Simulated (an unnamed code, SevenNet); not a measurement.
For CaHCl (P4/nmm, No. 129; start mp-23859), the machine-learned potential SevenNet-0 (trained on PBE and PBE+U data) gives:

```
Quantity               Value
-------------------  -------
lattice constant a   3.829 Å
lattice parameter c  6.944 Å
```

**Question.** What does PBEsol (plane waves, PAW; the unnamed code) give for the same quantities?

**Answer.** 
- lattice constant a: 3.774 Å (decreases by 1.4 %)
- lattice parameter c: 6.754 Å (decreases by 2.7 %)

Changes are worked out from the printed values.

Unless a cell is named, each level is at its own relaxed cell (SevenNet-0 16.97, PBEsol 16.03 Å³/atom).

Caveats: the relaxation could not lower the start's symmetry, so the cell can be a saddle point above a distorted one (SevenNet-0, PBEsol). The unnamed code's density-functional and Hartree–Fock values are scalar-relativistic unless marked +SOC, with PAW data made under PBE.

A start named mp-… is a Materials Project structure, which can be a computed phase never made.
